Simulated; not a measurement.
# Si (diamond structure), cut as [110] fin, 8.62 nm by 1.55 nm, 4 periods a cell, H-ended

Cell contents Si1136H280 (1416 atoms). The cell is periodic, with vacuum round the object.

All values below come from PBE, support functions at accuracy medium on the grid of 420 eV (PAW).

Basis: localised support functions (accuracy medium) on a full density matrix. k-points: zone centre alone; occupations: fixed; spin polarisation not allowed. Spin-orbit coupling is left out.

 The period along the axis is held at the bulk value.

- electronic character: not metallic
- gap at the zone centre of the supercell (an upper bound where the edges lie off it): 0.88 eV
- depth of the highest filled level under the vacuum level: 4.66 eV
- depth of the lowest empty level under the vacuum level: 3.78 eV
- weight of the highest filled level on the ending and the atoms that carry it: 0.04
- weight of the lowest empty level on the ending and the atoms that carry it: 0.06
- change of bonding against the cut: none
- number of neighbours within 2.833 Å (ending not counted): 3 for 280 atoms, 4 for 856 atoms
- mean Si-Si distance (least to greatest): 2.365 Å (2.343 to 2.411)
- cost of relaxation and final run: about 7 core-hours (a rough figure)
